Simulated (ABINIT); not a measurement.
# ABINIT run on ZnCu2GeS4 (I-4, 8 atoms in the cell): self-consistent single point

Computed with PBE, PAW (JTH v2.0 PBE PAW) (plane waves; ABINIT).

Input:

```
# ZnCu2GeS4, JTH v2.0 PBE PAW
pp_dirpath "./"
pseudos "Cu.GGA_PBE-JTH.xml, Zn.GGA_PBE-JTH.xml, Ge.GGA_PBE-JTH.xml, S.GGA_PBE-JTH.xml"
acell 3*1.0 Angstrom
rprim
        -2.7011540000    2.7011540000    5.4107700000
         2.7011540000   -2.7011540000    5.4107700000
         2.7011540000    2.7011540000   -5.4107700000
natom 8
ntypat 4
znucl 29 30 32 16
typat 1 1 2 3 4 4 4 4
xcart
         0.0000000000    0.0000000000    0.0000000000
        -0.0000000000    5.1044412804    5.1124367117
         5.1044412804   -0.0000000000    5.1124367117
         0.0000000000   -0.0000000000   10.2248734233
         2.6134739356    2.6236828181    7.6073058270
         2.4909673449    2.4807584623   -2.6175675964
         2.6236828181   -2.6134739356   12.8424410197
         2.4807584623    7.7179152160    2.6175675964
ecut 30
pawecutdg 60
pawxcdev 0
ixc 11
occopt 3
tsmear 0.00367493
nband 55
kptopt 1
ngkpt 4 4 4
nshiftk 1
shiftk 0 0 0
nstep 60
tolvrs 1.0e-12
prtwf 0
prtden 0
prtvol 1
```

The program printed (abridged):

```
 Symmetries : space group I-4 (# 82); Bravais tI (body-center tetrag.)

 -outvars: echo values of preprocessed input variables --------
            acell      1.8897261329E+00  1.8897261329E+00  1.8897261329E+00 Bohr
             ecut      3.00000000E+01 Hartree
              ixc          11
         kptrlatt        4    0    0      0    4    0      0    0    4
          kptrlen      4.08355304E+01
            natom           8
            nband          55
            ngfft          64      64      64
          ngfftdg          90      90      90
             nkpt          14
            nstep          60
             nsym           4
           ntypat           4
           occopt           3
        pawecutdg      6.00000000E+01 Hartree
         pawxcdev           0
            rprim     -2.7011540000E+00  2.7011540000E+00  5.4107700000E+00
                       2.7011540000E+00 -2.7011540000E+00  5.4107700000E+00
                       2.7011540000E+00  2.7011540000E+00 -5.4107700000E+00
          spgroup          82
           tolvrs      1.00000000E-12
           tsmear      3.67493000E-03 Hartree
            typat      1  1  2  3  4  4  4  4
           useylm           1
             xred     -1.0913008067E-09 -3.2804322592E-09 -2.1891314733E-09
                       7.4999999891E-01  2.4999999672E-01  4.9999999781E-01
                       2.4999999891E-01  7.4999999672E-01  4.9999999781E-01
                       4.9999999891E-01  4.9999999672E-01 -2.1891314733E-09
                       6.2899999944E-01  6.2799999616E-01  5.1299999666E-01
                       1.1499999950E-01  1.1599999840E-01  4.8699999896E-01
                       3.7199999947E-01  8.8499999613E-01  9.9999889755E-04
                       8.8399999723E-01  3.7099999619E-01  9.9899999672E-01
            znucl       29.00000   30.00000   32.00000   16.00000

== DATASET  1 ==================================================================

 Exchange-correlation functional for the present dataset will be:
  GGA: Perdew-Burke-Ernzerhof functional - ixc=11
 Citation for XC functional:
  J.P.Perdew, K.Burke, M.Ernzerhof, PRL 77, 3865 (1996)

 Real(R)+Recip(G) space primitive vectors, cartesian coordinates (Bohr,Bohr^-1):
 R(1)= -5.1044413  5.1044413 10.2248735  G(1)=  0.0000000  0.0979539  0.0489004
 R(2)=  5.1044413 -5.1044413 10.2248735  G(2)=  0.0979539  0.0000000  0.0489004
 R(3)=  5.1044413  5.1044413-10.2248735  G(3)=  0.0979539  0.0979539  0.0000000
 Unit cell volume ucvol=  1.0656494E+03 bohr^3
 Angles (23,13,12)=  1.31863782E+02  1.31863782E+02  7.04442541E+01 degrees

 Coarse grid specifications (used for wave-functions):

 getcut: wavevector=  0.0000  0.0000  0.0000  ngfft=  64  64  64
         ecut(hartree)=     30.000   => boxcut(ratio)=   2.07443

 Fine grid specifications (used for densities):

 getcut: wavevector=  0.0000  0.0000  0.0000  ngfft=  90  90  90
         ecut(hartree)=     60.000   => boxcut(ratio)=   2.06217

   1.01966745E+04                                ecore*ucvol(ha*bohr**3)

_setup2: Arith. and geom. avg. npw (full set) are    8363.453    8363.440

--- !BeginCycle
solver: {iscf: 17, nstep: 60, nline: 4, wfoptalg: 10, }
tolerances: {tolvrs: 1.00E-12, }
...

     iter   Etot(hartree)      deltaE(h)  residm     nres2
 ETOT  1  -575.04196862585    -5.750E+02 7.214E+01 2.578E+02
 ETOT  2  -600.79526239365    -2.575E+01 1.733E+00 5.344E+03
 ETOT  3  -597.72112415356     3.074E+00 6.785E-01 3.713E+02
 ETOT  4  -597.28554373279     4.356E-01 1.281E+00 3.237E+02
 ETOT  5  -597.46547689238    -1.799E-01 2.038E-01 2.227E+02
 ETOT  6  -597.43499049404     3.049E-02 6.436E-02 1.845E+02
   [... 24 lines left out ...]
 ETOT 31  -597.24192881896     1.592E-12 2.961E-03 3.179E-11
 ETOT 32  -597.24192881896    -1.137E-12 2.537E-03 1.111E-11
 ETOT 33  -597.24192881896     7.958E-13 2.569E-03 1.409E-12
 ETOT 34  -597.24192881896     3.411E-13 2.075E-03 1.221E-12
 ETOT 35  -597.24192881896     2.956E-12 2.001E-03 6.871E-13

 At SCF step   35       nres2   =  6.87E-13 < tolvrs=  1.00E-12 =>converged.

 Cartesian components of stress tensor (hartree/bohr^3)
  sigma(1 1)=  6.92204131E-05  sigma(3 2)=  0.00000000E+00
  sigma(2 2)=  6.92204131E-05  sigma(3 1)=  0.00000000E+00
  sigma(3 3)=  8.13594226E-05  sigma(2 1)=  0.00000000E+00

 ----iterations are completed or convergence reached----

 reduced coordinates (array xred) for    8 atoms
      -0.000000001091     -0.000000003280     -0.000000002189
       0.749999998909      0.249999996720      0.499999997811
       0.249999998909      0.749999996720      0.499999997811
       0.499999998909      0.499999996720     -0.000000002189
       0.628999999435      0.627999996159      0.512999996658
       0.114999999501      0.115999998399      0.486999998964
       0.371999999469      0.884999996127      0.000999998898
       0.883999997229      0.370999996193      0.998999996724
 cartesian forces (eV/Angstrom) at end:
    1     -0.00000000000000    -0.00000000000000    -0.00000000000000
    2     -0.00000000000000    -0.00000000000000    -0.00000000000000
    3     -0.00000000000000    -0.00000000000000    -0.00000000000000
    4     -0.00000000000000    -0.00000000000000    -0.00000000000000
    5     -0.56915023494154    -0.13502052846226     0.51378389689116
    6      0.56915023494154     0.13502052846226     0.51378389689116
    7     -0.13502052846226     0.56915023494154    -0.51378389689116
    8      0.13502052846226    -0.56915023494154    -0.51378389689116
 frms,max,avg= 3.1784074E-01 5.6915023E-01   0.000E+00  0.000E+00  0.000E+00 e/A
 length scales=  1.889726132886  1.889726132886  1.889726132886 bohr
              =  1.000000000000  1.000000000000  1.000000000000 angstroms
 Fermi (or HOMO) energy (hartree) =   0.20283   Average Vxc (hartree)=  -0.35033
 Eigenvalues (hartree) for nkpt=  14  k points:
 kpt#   1, nband= 55, wtk=  0.01563, kpt=  0.0000  0.0000  0.0000 (reduced coord)
  -3.90938   -3.90808   -2.34588   -2.34291   -2.34291   -2.34233   -2.34233   -2.34083
  -0.73784   -0.73770   -0.73770   -0.73706   -0.73685   -0.33236   -0.27689   -0.27632
  -0.27632   -0.12014   -0.06114   -0.05847   -0.05841   -0.05841   -0.05561   -0.00764
   0.01810    0.02029    0.03594    0.03594    0.03802    0.06428    0.06428    0.08081
   0.08152    0.08152    0.11634    0.12240    0.12991    0.13769    0.14032    0.14032
   0.14559    0.19727    0.19727    0.19969    0.20023    0.27194    0.30175    0.32547
   0.32547    0.36802    0.37648    0.39289    0.39289    0.41305    0.45569
      occupation numbers for kpt#   1
   2.00000    2.00000    2.00000    2.00000    2.00000    2.00000    2.00000    2.00000
   2.00000    2.00000    2.00000    2.00000    2.00000    2.00000    2.00000    2.00000
   2.00000    2.00000    2.00000    2.00000    2.00000    2.00000    2.00000    2.00000
   2.00000    2.00000    2.00000    2.00000    2.00000    2.00000    2.00000    2.00000
   2.00000    2.00000    2.00000    2.00000    2.00000    2.00000    2.00000    2.00000
   2.00000    1.63864    1.63864    1.40249    1.33930    0.00000    0.00000    0.00000
   0.00000    0.00000    0.00000    0.00000    0.00000    0.00000    0.00000
 prteigrs : prtvol=0 or 1, do not print more k-points.

--- !EnergyTerms
comment             : Components of total free energy in Hartree
kinetic             :  5.26988203725652E+01
hartree             :  1.85264208753945E+02
xc                  : -2.41378428751501E+01
Ewald energy        : -2.96253440365827E+02
psp_core            :  9.56850734106345E+00
local_psp           : -4.82025734526927E+02
spherical_terms     : -4.23554562134536E+01
internal            : -5.97240937513783E+02
'-kT*entropy'       : -9.91269068263364E-04
total_energy        : -5.97241928782852E+02
total_energy_eV     : -1.62517793813970E+04
...

-Cartesian components of stress tensor (GPa)         [Pressure= -2.1556E+00 GPa]
- sigma(1 1)=  2.03653452E+00  sigma(3 2)=  0.00000000E+00
- sigma(2 2)=  2.03653452E+00  sigma(3 1)=  0.00000000E+00
- sigma(3 3)=  2.39367645E+00  sigma(2 1)=  0.00000000E+00

 Calculation completed.
```

The run converged in 35 iterations.

The starting cell was generated: these elements placed on a structure prototype, without a prior relaxation; it need not be a known phase or ordering of this composition. Its lattice was rescaled by a random factor within 2.5 % of one. Spin polarisation is off. The run gives no clean gap (levels at the Fermi energy touch, overlap or are partly filled at this smearing), which alone does not show that the compound is a metal.

Cost on one core of a shared machine: roughly 9 min.
